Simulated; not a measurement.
# Pulling apart hcp Ti on a (10-11) plane

A periodic column of 12 atoms of hcp Ti on a (10-11) plane, 13.4 Å high with a cross-section of 15.58 Å², is opened rigidly by δ between two planes (Ti and Ti) that lie 1.86 Å apart in the crystal; no atom relaxes. E is the energy per area over the closed crystal. It reaches 3.78 J/m² at δ = 3.5 Å and 3.969 J/m² at 7 Å, which is taken as W, the work of separation into unrelaxed faces. Rose's binding relation, made for metals, has E = W·[1 - (1 + t)·exp(-t)] with t = δ/λ, so each row gives a t, and t should be a line through zero in δ. At large t a small error in W moves t much: 1 % in W is about 0.05 at t = 3. Level of theory: PBE (plane waves to 420 eV, PAW). All rows share a 15×8×3 k mesh and Fermi-Dirac smearing of 0.1 eV (energies taken to zero smearing), without spin polarisation or spin-orbit coupling.

```
δ (Å)     t  E (J/m²)
-----  ----  --------
0.30   0.39     0.238
0.45   0.58     0.459
0.60   0.76     0.702
0.80   1.00     1.044
1.00   1.24     1.397
1.70      ?         ?
```

The 5 complete rows are fitted with a straight line, t against δ. With u = δ - 0.63, the rows have u = -0.33000, -0.18000, -0.03000, 0.17000, 0.37000. Means: u 0, t 0.794. About the means, the sum of products is 0.37290 and the sum of squares of u is 0.30800; the slope is their ratio. Least squares gives t = 0.794 + 1.211·u. Residuals (row less fit): -0.004, 0.004, 0.002, 0.000, -0.002; standard error 0.004 (degrees of freedom: 3). The slope gives λ = 0.83 Å, and the line's value at δ = 0 is 0.03, where the relation has zero. The relation's largest opening stress is W/(e·λ) = 3.969/(2.718 × 0.83) × 10 = 18 GPa; the steepest step between computed openings has 18 GPa.

Question: Predict the withheld t at δ = 1.70 from the fit, and compare with the calculation.

Answer: u = 1.07000, so t = 0.794 + 1.211 × 1.07000 = 2.090. The calculation gives 2.14, 0.050 above the prediction (2.9 % of the range of t in the table). The row lies outside the fitted rows, so this is an extrapolation.

 Openings of 0.15, 1.3, 2.2 and 2.8 Å were run too and aren't shown. Only series are tabulated where E rises all the way to W of 0.6 J/m² or more and the shown t lie near a line through zero, so the table doesn't show how often the relation holds.

In energy, the predicted t means E = 3.969 × [1 - (1 + 2.09)·exp(-2.09)] = 2.45 J/m², against 2.51 J/m² from the run.

Each row is one calculation, so residuals can be the form's limits or numerical noise.
